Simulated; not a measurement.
MgO under load (space group Immm), the program with PBEsol, rigid bands. Condition of this run: uniaxial stress along [110] of 1 GPa (compression positive) (the target of the relaxation). Band gap 4.63 eV, N_c = 5.16e18 cm⁻³ and N_v = 2.11e20 cm⁻³ at 300 K, conductivity masses of 0.353 mₑ (electrons) and 2.27 mₑ (holes). Take k_BT = 0.02585 eV.

Question: Find the intrinsic carrier density and the intrinsic Fermi level.

Answer: n_i = √(N_c N_v) exp(−E_g/2k_BT) = 3.30e19 × exp(−89.55) = 4.2e-20 cm⁻³. The level lies (k_BT/2) ln(N_v/N_c) = 48 meV from mid-gap (positive towards the conduction band). Each 0.1 eV added to the gap lowers n_i by a factor of 6.9.

Question: What thermal injection velocity √(2k_BT/πm) limits a ballistic channel?

Answer: 9.06e6 cm/s for electrons and 3.57e6 cm/s for holes, a ratio of √(m_h/m_e) = 2.54, for dilute carriers.

Question: A film of it is 8 nm thick. Estimate the confinement energies in an infinite well.

Answer: ħ²π²/(2m t²) = 0.376 eV·nm²/(m/mₑ × t²) gives 16.6 meV for electrons and 2.59 meV for holes, so the gap would widen to about 4.65 eV. Finite barriers and nonparabolic bands lower this, and with several valleys or bands the heaviest mass along the normal sets the lowest level, not this average.

Rigid bands with the computed gap; masses take one relaxation time for all states. Spin-orbit coupling is left out.
